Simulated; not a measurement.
The slab is Si(100) 2x1 dimer surface, one row of 4 dimers, 5 layers, bottom layer H-capped and fixed, every top atom capped by H; cell 7.7 x 15.3 Å; one H replaced by OH; about 5 Å thick over the host's atoms, 24 atoms held; the lower dihydride is canted and the layers over it are shifted sideways by a few tenths of an Å, alike in all states. Level of theory: PBE-D3(BJ) (plane waves to 420 eV, PAW). Sampling: 2x1x1 k points. The slab states were run without spin polarisation. No Hubbard U. A thicker slab, a larger cell or a denser mesh can move such energies by a tenth of an eV or more. Each barrier is the saddle point's height over the relaxed start (climbing-image NEB, finished by a saddle search where needed); no vibrational corrections are included. A partial Hessian shows a single imaginary mode at the top, within the atoms moved. The ends were relaxed from one prepared geometry each.

Step: TiCl4 exchanges a ligand with a surface O-H group and HCl forms.

Start:

```
atom    x (Å)  y (Å)   z (Å)
------  -----  -----  ------
Si(34)  4.060  8.347   7.548
O(63)   4.741  8.545   9.121
H(64)   4.902  9.472   9.382
Ti(a0)  5.168  7.328  10.930
Cl(a1)  5.552  9.403  11.709
Cl(a2)  5.603  6.286  12.821
Cl(a3)  6.711  6.351   9.669
Cl(a4)  3.119  6.533  10.596
```

End:

```
atom    x (Å)   y (Å)   z (Å)
------  -----  ------  ------
Si(34)  4.036   8.302   7.565
O(63)   4.598   8.258   9.178
H(64)   5.847   9.665   9.469
Ti(a0)  4.728   7.372  10.726
Cl(a1)  6.847  10.485   9.657
Cl(a2)  4.824   8.814  12.375
Cl(a3)  6.564   6.160  10.633
Cl(a4)  2.934   6.123  10.939
```

### Question
Give the geometry at the top of the path.

### Answer
```
atom    x (Å)  y (Å)  z (Å)
------  -----  -----  -----
Si(34)   4.04   8.34   7.53
O(63)    4.69   8.51   9.11
H(64)    5.62   9.32   9.37
Ti(a0)   5.03   7.67  10.79
Cl(a1)   6.69   9.83  10.29
Cl(a2)   4.77   8.56  12.78
Cl(a3)   6.69   6.25  10.66
Cl(a4)   3.23   6.39  10.68
```
It lies 0.47 eV over the start.
